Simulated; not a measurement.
Input:

```
HfO2
1.0
    3.55802     0.00000     0.00000
    0.00000     3.55802     0.00000
    0.00000     0.00000     5.17186
Hf O
2 4
Cartesian
  1.77901   1.77901   2.58593
  0.00000   0.00000   0.00000
  0.00000   1.77901   3.60587
  0.00000   1.77901   1.01994
  1.77901   0.00000   4.15192
  1.77901   0.00000   1.56599
```

Space group of this cell: P4_2/nmc. The cell is taken as given; by r2SCAN its mean pressure is 4.1 GPa.

Level of theory: r2SCAN (plane waves, PAW).

The current runs along the normal of the first two printed vectors; no spin-orbit coupling. Scaled by the factor s: all lengths (ions clamped). The meshes follow the cell: 10×10×6 and 10×10 across at s = 0.98, 8×8×6 and 8×8 across at s = 1.00, 8×8×6 and 8×8 across at s = 1.02.

```
s     mean pressure (GPa)  slowest mid-gap decay constant κ (1/Å)
----  -------------------  --------------------------------------
0.98                 23.2                                       ?
1.00                  4.1                                   0.378
1.02                -10.5                                   0.365
```

**Question.** Take the slope of the slowest mid-gap decay constant κ against ln s from the two given rows, extrapolate to s = 0.98, and say what the run there gives.

**Answer.** Slope = (0.365 − 0.378) / ln 1.02 = -0.656 1/Å. The line gives 0.378 + (-0.656) × ln 0.98 = 0.391 1/Å. The run gives 0.393 1/Å, 0.002 1/Å over the line, 13 % of the predicted step.
